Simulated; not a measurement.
**TiB2: alloy series**

Take TiB2 (space group P6/mmm, No. 191; a = 3.0249 Å, c = 3.2238 Å) as the base.

The other end (x = 1) is HfB2 (space group P6/mmm, No. 191): 9.88 Å³/atom, gap zero.

Hf replaces a fraction x of Ti; each row is one arrangement (x, atoms in the cell, starting space group or random), fully relaxed.

Level of theory: r2SCAN, PAW, cutoff 500 eV, no spin-orbit coupling, earlier PAW set.

Notes on the quantities. mixing energy: to 0.01 eV only: unlike meshes or grids; deviation of the volume from the linear: Vegard-type) interpolation.

```tsv
change	mixing energy	deviation of the volume from the linear	density
base	–	–	4.52 g/cm³
x(Hf) = 0.25, 12 atoms, Immm	+0.02 eV/atom	+0.3 %	6.36 g/cm³
x(Hf) = 0.25, 12 atoms, P6/mmm	+0.02 eV/atom	+0.4 %	6.36 g/cm³
x(Hf) = 0.25, 12 atoms, Pmmm	+0.02 eV/atom	+0.4 %	6.36 g/cm³
x(Hf) = 0.333, 9 atoms, P6/mmm	+0.02 eV/atom	+0.5 %	6.94 g/cm³
x(Hf) = 0.5, 12 atoms, Cmcm	+0.02 eV/atom	+0.4 %	8.08 g/cm³
x(Hf) = 0.5, 12 atoms, C2/m	?	+0.5 %	8.07 g/cm³
x(Hf) = 0.75, 12 atoms, Pmmm	+0.02 eV/atom	+0.3 %	9.69 g/cm³
```

**Question.** Complete the table.

**Answer.** 
- x(Hf) = 0.5, 12 atoms, C2/m, mixing energy: +0.03 eV/atom

Each cell is one ordered arrangement of few atoms, which overstates ordering effects compared with a random alloy. No phonon test of stability was made. All final runs are without spin polarisation.
